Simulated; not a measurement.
## A computed series for ZnCu2SnS4: element substitutions

Consider ZnCu2SnS4 (space group I-4, No. 82).

```
CELL_PARAMETERS angstrom
     -2.73416     2.73416     5.46742
      2.73416    -2.73416     5.46742
      2.73416     2.73416    -5.46742
ATOMIC_POSITIONS crystal
  Cu 0.00000 0.00000 0.00000
  Cu 0.75000 0.25000 0.50000
  Zn 0.25000 0.75000 0.50000
  Sn 0.50000 0.50000 0.00000
  S  0.63688 0.62894 0.52462
  S  0.10432 0.11226 0.47538
  S  0.37106 0.89568 0.00794
  S  0.88774 0.36312 0.99206
```

Each row replaces one element on all its sites; cell and atoms are relaxed.

The values are results of Kohn–Sham DFT with the PBE functional, run with PAW and 420 eV plane waves, no spin-orbit coupling, not measurements.

```
case        density  shortest interatomic distance   c/a ratio
-------  ----------  -----------------------------  ----------
base     4.46 g/cm³                        2.317 Å       2.000
Sn → Pd  4.69 g/cm³                        2.267 Å       2.014
S → Cl   (withheld)                     (withheld)  (withheld)
Zn → Re  5.49 g/cm³                        2.259 Å       2.045
```

### Question
Some entries are withheld; estimate them.

### Answer

- S → Cl, density: 3.43 g/cm³
- S → Cl, shortest interatomic distance: 2.336 Å
- S → Cl, c/a ratio: 1.612

No phonon test of stability was made. As relaxed here, ZnCu2PdS4, ZnCu2SnCl4 and Cu2ReSnS4 are hypothetical phases, not in the database extracts checked. No Hubbard U is applied. All final runs are without spin polarisation. An odd electron count without spin: Cu2ReSnS4. ZnCu2SnCl4 changed shape or symmetry markedly on relaxing and may have left the parent's structure type. ZnCu2PdS4 and Cu2ReSnS4 have a high density of states at the Fermi level and may be magnetic at this level.
